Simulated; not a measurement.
Data:

```xyz
2
Lattice="0.0487 3.1064 3.0035 3.1064 0.0487 3.0035 3.1551 3.1551 0.0000" Properties=species:S:1:pos:R:3 pbc="T T T"
Zn     3.1551     3.1551     2.9888
Te     1.5775     1.5775     1.5164
```

These are r2SCAN with spin-orbit coupling, rigid bands (plane waves, PAW) values and carry that method's errors. Condition of this run: uniaxial stress along [110] of -2 GPa (compression positive) (the target of the relaxation). Geometry: cell and atoms relaxed with r2SCAN, then loaded as said.

Question: What conductivity effective mass do dilute holes have at 300 K?

Answer: 0.39 (x), 0.39 (y), 0.34 (z) mₑ, from the diagonal of the conductivity tensor in the cubic axes. Under this load x and y are not principal axes: the tensor has a large negative xy component, so holes are much heavier along the stretched [110] direction than across it in the xy plane.

Question: Predict the electron conductivity mass (n e² τ/σ) at 300 K, by direction if it differs.

Answer: about 0.115 mₑ along x, y and z. A small positive xy component of the conductivity makes electrons somewhat lighter along [110] and heavier across it in the xy plane.

Question: And the band gap?

Answer: 1.37 eV at this level; semilocal functionals usually fall short of the measured gap.

Rigid bands, one relaxation time for all states, no polarons.

ZnTe under load (space group Imm2) is the ordinary zinc blende form (space group No. 216 when unloaded), stretched elastically along [110]; the tension lowers its symmetry.
